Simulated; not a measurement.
# Ni2P under a change: pressure 5 GPa

Base system: Ni2P (space group P-62m, No. 189; a = 5.8048 Å, c = 3.3184 Å; non-magnetic).

Now apply this change: cell and atoms relaxed at a pressure of 5 GPa.

All numbers come from PBEsol (plane waves to 420 eV, PAW, scalar-relativistic without spin-orbit coupling). k-mesh 9×9×14 (Γ-centred); smearing 0.05 eV (Fermi–Dirac).

```tsv
quantity	base	changed	shift
volume per atom	10.76 Å³	10.53 Å³	-0.23 Å³
lattice parameter a	5.805 Å	5.769 Å	-0.0354 Å
c/a ratio	0.572	0.570	-0.002
shortest interatomic distance	2.181 Å	2.169 Å	-0.012 Å
enthalpy H = E + PV relative to the base's energy	–	+0.33 eV/atom	–
band gap	zero	zero	–
```

Load acts through the strain it causes; cell and atoms are relaxed under it. Stability against distortions was not tested. Competing high-pressure phases were not computed. Seeded moments were not kept for the base. The final runs are not spin-polarised. An odd electron count without spin: Ni2P.

The program is a first-principles code.
